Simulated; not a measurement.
Take KMgF₃ in the cubic perovskite structure (space group Pm-3m, No. 221) as the base.

```xyz
5
Lattice="4.0541 0.0000 0.0000 0.0000 4.0541 0.0000 0.0000 0.0000 4.0541" Properties=species:S:1:pos:R:3 pbc="T T T"
K      0.0000     0.0000     0.0000
Mg     2.0271     2.0271     2.0271
F      2.0271     0.0000     2.0271
F      0.0000     2.0271     2.0271
F      2.0271     2.0271     0.0000
```

Cartesian axes are those of the cell as printed.

Level of theory: PBE (plane waves to 420 eV, PAW, no spin-orbit coupling).

It is then changed as follows: biaxial strain +2.40 %, plane normal [001], relaxed out of plane (Cartesian); in-plane vectors clamped, the third vector and the atoms free.

**Question.** Estimate the effect on the in-plane stress.

**Answer.** The mean in-plane stress (compression positive) is -2.9 GPa.

**Question.** Estimate the effect on the energy relative to the base.

**Answer.** The energy rises by 6.0 meV/atom.

No phonon test of stability was made.

The program is a first-principles code.
